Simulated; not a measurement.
Input for WTe2 on HfS2 (HfS2 octahedral (1T); WTe2 trigonal-prismatic (1H), a metastable form; the planes next to the gap being S below and Te above; facing atoms over hollows or bridges; layers strained to one cell):

Input:
```yaml
crystal:
  lattice:
    - [3.617733969, 0.0, 0.0]
    - [-1.808866984, 3.133049521, 0.0]
    - [0.0, 0.0, 27.62]
  atoms:
    - { symbol: S, position: [0.666666667, 0.333333333, 0.324612519] }
    - { symbol: Hf, position: [0.0, 0.0, 0.37714738] }
    - { symbol: S, position: [0.333333333, 0.666666667, 0.430085591] }
    - { symbol: Te, position: [0.0, 0.0, 0.54516164] }
    - { symbol: W, position: [0.666666667, 0.333333333, 0.60966742] }
    - { symbol: Te, position: [0.0, 0.0, 0.674223249] }
  symmetry: { detect: true }
basis:
  ecutwfc: 500
  ecutrho_ratio: 4
  xc_grid: 4
kpoints:
  mp_grid: { grid: [9, 9, 1] }
hamiltonian:
  xc: r2scan
  dispersion: none
  pseudopotentials: { kind: paw }
scf:
  n_extra_bands: 11
  occupations: { method: fermi_dirac, width: 0.01 }
  convergence: { dr2_threshold: 0.000000001 }
output:
  eigenstates:
    kpoints:
      - [0.0, 0.0, 0]
      - [0.333333, 0.333333, 0]
      - [-0.5, 0.0, 0]
      - [0.166667, 0.166667, 0]
    e_range: [-3, 4]
    localisation: true
  eigenvalues: true
efield:
  axis: 3
  dipole_correction: true
```

Calculation: r2SCAN (plane waves to 500 eV, PAW). Spin–orbit coupling is left out. Its k-point mesh 9×9×1, Fermi–Dirac width 0.01 eV. A dipole correction is on.

Q: What does the end of the output print (band table and long remarks left out, numbers rounded to eight decimals)?

A: 
```
SCF converged after 18 iterations
Free energy (F): -41937.176646 eV
Harris-Foulkes:  -41937.176646 eV  (|F-HF|=2.26e-10)
Internal energy: -41937.175726 eV  (E = F + TS)
E sigma→0 (E₀):  -41937.176186 eV
Entropy (-TS):   -0.000920 eV (-0.153 meV/atom)
Fermi energy:    2.493942 eV
Dipole field:    D = 0.008776 V/Å  (p = 0.015183 e·Å, saw-weighted, corrected)
Work function:   Φ+ = 4.8971 eV   Φ− = 5.1395 eV
Levels:          The Fermi level and band energies are counted from a zero that moves with the ramp; work functions are not
--- Per-component energies (eV) ---
  E_band       = -1635.814180
  E_kinetic    = 1445.483319
  E_local      = -94748.394257  (includes V_loc(G=0)·N_el)
  E_nonlocal   = -1809.256188
  E_hartree    = 46947.442679
  E_xc         = -945.465525
  E_vxc        = -964.189353  (∫ρ·V_xc dr)
  E_paw        = -26137.444860  (= ΣΔE_a)
  E_vpaw       = 495.456456  (= ΣTr[D̂ρ^β])
  E_aug_tail   = -0.000112  (compensation charges beyond the density's cutoff)
  E_vtau       = 50.305333  (kinetic-family band-sum trace: ∫τ·v_τ [+ j·A + Jᵃ·Aᵃ] dr)
  E_efield     = 0.000067  (sawtooth field / dipole correction)
  E_vefield    = -0.103714  (∫n·V_field dr)
  E_ewald      = 33310.375402
  E_core_change = 0.083750  (= ΣΔE_core)
  E_smearing   = -0.000920  (= −TS)
  E_closure    = 0.000000  (closes the sum)
  Σ components = -41937.176646   (vs F -41937.176646, Δ=0.00e0)
```

Cost: about 70 core-seconds (a rough figure).
